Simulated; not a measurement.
## H2S on the (0001) surface of beta Si3N4 (outer Si closed by NH2 and outer N by H; a constructed slab, bottom: 4 N + 3 Si), one in a cell of 51 Å², started at the site 'top H'

Host crystal: beta Si3N4, with a band gap (PBE, scalar-relativistic without spin-orbit coupling).

The numbers are results of PBE with D3(BJ) dispersion (plane waves to 420 eV, PAW), not measurements.

Set-up: 55 atoms, 9.0 Å thick at the start with caps and adatoms under the adsorbate (thin: gaps and levels are the slab's own); mesh 3x3x1; 0.01 eV smearing; dipole correction on; 26 atoms held, the rest relaxed; no symmetry held; no spin, no spin-orbit, no U. At the end no host atom lies within bonding distance. In D3-corrected PBE it is, or lies within 0.03 eV of, the lowest of the starts that converged.

```
Quantity                                                                                                                                                           Value
--------------------------------------------------------------------------------------  --------------------------------------------------------------------------------
adsorption energy against H2S(g)                                                                                                                                -0.32 eV
gap of the slab on its k-mesh                                                                                                                                    3.47 eV
highest filled level below the top vacuum level                                                                                                                  5.14 eV
change of the step from the bottom to the top vacuum level, against the clean slab                                                                               0.75 eV
energy released by relaxation                                                                                                                                    0.70 eV
height of the binding atom over the mean of the host atoms within 0.3 Å of the top one                                                                           1.504 Å
nearest host atoms of the binding atom                                                                                             H at 2.87 Å, H at 2.94 Å, H at 3.20 Å
largest move of a host atom                                                                                                                                       0.55 Å
caution                                                                                 the clean host was not checked against rearrangement in a larger or rattled cell
note                                                                                                     in the relaxation the adsorbate left its starting site by 2.6 Å
cost                                                                                                                                      around 27 core-minutes (rough)
```

A negative adsorption energy means that the adsorbate is more stable on the surface than in its reference.
